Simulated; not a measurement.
BaMg₂Sb₂ (P-3m1, No. 164, 5 atoms in the cell; start mp-9567), treated with PBEsol (plane waves, PAW).

Settings: plane-wave cutoff 500 eV, 12×12×6 k mesh (along the axes of the cell as run), Fermi–Dirac smearing 0.05 eV, scalar-relativistic PAW data made under PBE.

Cell (relaxed at this level):

```
BaMg2Sb2
1.0
    4.75709     0.00000     0.00000
   -2.37855     4.11976     0.00000
    0.00000     0.00000     8.05772
Ba Mg Sb
1 2 2
Cartesian
  0.00000   0.00000   0.00000
  2.37855   1.37325   3.02459
  0.00000   2.74651   5.03313
  2.37855   1.37325   5.92295
  0.00000   2.74651   2.13478
```

Q: What does this level give for the band gap?

A: 
band gap: 0.82 eV (on the SCF k mesh)

Note: the relaxation could not lower the start's symmetry, so the cell can be a saddle point above a distorted one.

Spin–orbit coupling is not included; with these elements it can move the gap by several tenths of an eV or more.

Static lattice: no zero-point or thermal effects.

Computing time: roughly 4 core-minutes.

A start named mp-… is a Materials Project structure, which need not be a measured phase.
